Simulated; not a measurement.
## Worked sum: energy of one form of Si over another

This concerns the energy of one form of Si over another. The value is E(A) − E(B), in meV per atom.

A: Si (P6₃/mmc), 4 atoms in the cell; this is a structure built by hand that this text hasn't matched to a measured one.
```
CELL_PARAMETERS angstrom
      4.12815     0.00000     0.00000
     -2.06408     3.57509     0.00000
      0.00000     0.00000     4.99370
ATOMIC_POSITIONS crystal
  Si 0.00000 0.00000 0.25000
  Si 0.00000 0.00000 0.75000
  Si 0.33333 0.66667 0.25000
  Si 0.66667 0.33333 0.75000
```

B: Si (diamond, Fd-3m), 2 atoms in the cell. Conventional cell: a = 5.4214 Å, b = 5.4214 Å, c = 5.4214 Å, α = 90.00°, β = 90.00°, γ = 90.00°.

Setting: static, neutral cells (PAW) whose structures rest at the PBE+D3(BJ) level. The program runs with its default PAW set. Other levels take these structures. The lattices are those relaxed with PBE+D3(BJ), so at other levels the solids can be strained. A dispersion term (D3(BJ), or D4 for r2SCAN) was computed beside these levels and is taken off wherever the name lacks it. No phonons were computed, so the higher form may be unstable once its symmetry is let go.

Total energies of the cells in eV, at zero smearing width. They compare only within one column; the weights balance every element.

```tsv
cell	atoms	weight	r2SCAN
A: Si (P6₃/mmc)	4	+1	-2553.60648
B: Si (diamond)	2	−2	-1278.13086
```

r2SCAN: (-2553.60648) − 2 × (-1278.13086) = 2.655 eV; dividing by 4 atoms gives 664 meV/atom.

What follows from the r2SCAN value: Against the thermal energy at 300 K, k_BT = 25.9 meV, the difference of 663.8 meV per atom is 26 k_BT. To turn the order at 1000 K, where k_BT = 86.2 meV, the higher one would need 7.7 k_B per atom more entropy.
